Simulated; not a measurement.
# SiC under a change: strain tensor (xx, yy, zz, yz, xz, xy) = (+1.47, +0.03, +1.15, −0.08, −0.31, −0.97) %

The parent structure is SiC in the wurtzite structure (space group P6_3mc, No. 186; a = 3.092 Å, c = 5.074 Å). Axes: x lies along a and z along c of the hexagonal cell.

Now apply this change: strain tensor (xx, yy, zz, yz, xz, xy) = (+1.47, +0.03, +1.15, −0.08, −0.31, −0.97) %; the atoms relax in the strained cell.

Method: PBE, scalar-relativistic without spin-orbit coupling, earlier PAW set. k-mesh 12×12×7 (Γ-centred); smearing 0.05 eV (Fermi–Dirac).

| quantity | base | changed | shift |
|---|---|---|---|
| volume per atom | 10.50 Å³ | 10.78 Å³ | +0.28 Å³ |
| space group | P6_3mc (No. 186) | P1 (No. 1) | – |
| shortest interatomic distance | 1.893 Å | 1.902 Å | +0.009 Å |
| energy relative to the base (free energy F) | 0 meV/atom | +8.8 meV/atom | +8.8 meV/atom |
| band gap | 2.31 eV | 2.23 eV | -0.08 eV |
| gap character | – | indirect, Γ → k = (1/3, 1/3, 0) in the run's primitive reciprocal basis | – |
| electron mass (principal values) | 0.27, 0.44, 0.44 mₑ (at K) | 0.27, 0.44, 0.46 mₑ (off the special points) | – |
| valence-band top at Γ (three highest levels, from the VBM) | 0.00, 0.00, -0.11 eV | 0.00, -0.19, -0.25 eV | – |
| largest internal atomic displacement | – | 0.010 Å | – |
| stress (xx, yy, zz, yz, xz, xy; compression positive) | – | (-7.44, -1.95, -6.52, 0.21, 0.92, 3.73) GPa | – |

Final structure:

```
SiC
1.0
    3.13737    -0.02984    -0.00958
   -1.59453     2.69340     0.00265
   -0.01573    -0.00406     5.13256
Si C
2 2
Direct
  0.66620   0.33347   0.00037
  0.33319   0.66634   0.50037
  0.66563   0.33555   0.62483
  0.33498   0.66463   0.12484
```

Effective masses come from finite differences of ±0.01 Å⁻¹. Stability against distortions was not tested. k-point labels follow each cell's own Brillouin zone.
